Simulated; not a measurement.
## GaCuSe2, response to strain

The reference is GaCuSe2 in the chalcopyrite structure (space group I-42d, No. 122; a = 5.5700 Å, c = 11.0748 Å).

Strains are applied to the cell and any free atomic positions relax.

Calculations: Kohn–Sham DFT with the PBEsol functional, run with PAW and 420 eV plane waves, no SOC.

Notes on the quantities. pressure: mean of the normal stresses, compression positive.

| case | hole mass | electron mass | pressure | band gap | width of the top valence band |
|---|---|---|---|---|---|
| base | – | – | 0.00 GPa | 0.12 eV | 1.02 eV |
| isotropic strain −3.00 % | 0.064 mₑ along c, 0.50 mₑ across (at Γ) | 0.059 mₑ along c, 0.065 mₑ across (at Γ) | 8.07 GPa | 0.53 eV | 1.24 eV |
| isotropic strain −2.25 % | 0.054 mₑ along c, 0.53 mₑ across (at Γ) | 0.050 mₑ along c, 0.057 mₑ across (at Γ) | 5.70 GPa | 0.42 eV | 1.18 eV |
| isotropic strain −1.50 % | 0.043 mₑ along c, 0.56 mₑ across (at Γ) | 0.040 mₑ along c, 0.048 mₑ across (at Γ) | 3.58 GPa | 0.32 eV | 1.12 eV |
| isotropic strain −0.75 % | – | – | 1.69 GPa | 0.22 eV | 1.07 eV |

Masses are band curvatures over ±0.01 Å⁻¹ around the edge. No phonon test of stability was made. The final runs are not spin-polarised. A zero or small gap of GaCuSe2 can be the functional's error rather than a property of the material.
